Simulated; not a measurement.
# A computed series for Rh: response to strain

Start from Rh in the fcc (Cu type) structure (space group Fm-3m, No. 225; a = 3.7816 Å; relaxed with 0.1 eV smearing). Axes: x, y, z lie along the cube axes.

Strains are applied to the cell and any free atomic positions relax; under biaxial strain the out-of-plane vector relaxes too.

Calculations: PBEsol (plane waves to 420 eV, PAW, scalar-relativistic without spin-orbit coupling).

Candidates:
(a) biaxial strain +1.50 %, plane normal [001], relaxed out of plane
(b) biaxial strain +2.50 %, plane normal [001], relaxed out of plane
(c) biaxial strain −3.00 %, plane normal [001], relaxed out of plane
(d) biaxial strain +1.00 %, plane normal [001], relaxed out of plane
(e) biaxial strain −1.50 %, plane normal [001], relaxed out of plane

Notes on the quantities. in-plane stress: mean in-plane stress (compression positive).

Task: Order them by in-plane stress, highest first.

Result: (c) biaxial strain −3.00 %, plane normal [001], relaxed out of plane (+17.1 GPa), (e) biaxial strain −1.50 %, plane normal [001], relaxed out of plane (+7.9 GPa), (d) biaxial strain +1.00 %, plane normal [001], relaxed out of plane (-4.6 GPa), (a) biaxial strain +1.50 %, plane normal [001], relaxed out of plane (-6.7 GPa), (b) biaxial strain +2.50 %, plane normal [001], relaxed out of plane (-10.6 GPa)

No phonon test of stability was made. All final runs are without spin polarisation. Rh lies near a magnetic instability that expansion can trigger; it was not tested.

The program is a quantum-chemistry and plane-wave code.
